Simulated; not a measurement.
The parent structure is WSe₂ (space group Fm-3m, No. 225; a = 6.1679 Å; ferromagnetic; a hypothetical phase, not in the database extracts checked).

The change: every Se is replaced by Br; the structure is relaxed again.

Levels (PAW): PBEsol (420 eV, no spin-orbit coupling); HSE06 (420 eV, no spin-orbit coupling).

The geometry is relaxed with PBEsol.

```
Property          Result
---------------  -------
PBEsol band gap  0.59 eV
```

Q: What does HSE06 give at this geometry for the band gap?

A: The band gap goes up by 1.35 eV, from 0.59 eV to 1.94 eV.

Both gaps of WBr2 are from runs without spin polarisation, unlike the ferromagnetic parent; a magnetic state could have another gap. Single points use the geometry relaxed with PBEsol. HSE06 gaps are upper bounds (no full band path). Spin-orbit coupling, missing from the scalar runs, can matter with W. Whether these cells are dynamically stable was not tested. As relaxed here, WBr2 is a hypothetical phase, not in the database extracts checked.
